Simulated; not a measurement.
System: Cs vacancy in orthorhombic CsSnBr3 (charge state -1). The step: one Cs atom jumps into the vacancy from a nearby Cs site; the atom moves 5.50 Å along (0.48, 0.00, -0.46) of the unit cell; the moving atom starts with neighbours  Å and ends with  Å. A PBE band (plane-wave PAW, one k-point at (0.250, 0.250, 0.250), 80 host sites, 102 SCF runs with any check of the saddle's order, static, no finite-size correction) gives a forward barrier of 0.57 eV. The saddle point's order was not checked. The charge state is imposed; whether it is stable for some Fermi level was not computed. Forms of the defect that were not tried may lie lower.

Single points at the band's start and saddle point can refine it. Rough cost of one point, in units of the band's mean SCF on the same machine:

```
Level                                                   Cost of one point
------------------------------------------------------  -----------------
PBE, a 2×2×2 k-point mesh shifted by half a step                  about 7
r2SCAN at 500 eV, one k-point at (0.250, 0.250, 0.250)            about 3
```

Q: Which of these move the barrier by more than 0.1 eV, and how far does each move it?

A: PBE, a 2×2×2 k-point mesh shifted by half a step: +0.01 eV; r2SCAN at 500 eV, one k-point at (0.250, 0.250, 0.250): -0.16 eV. Each functional is compared with PBE at the same k-points.

The program is a first-principles code.
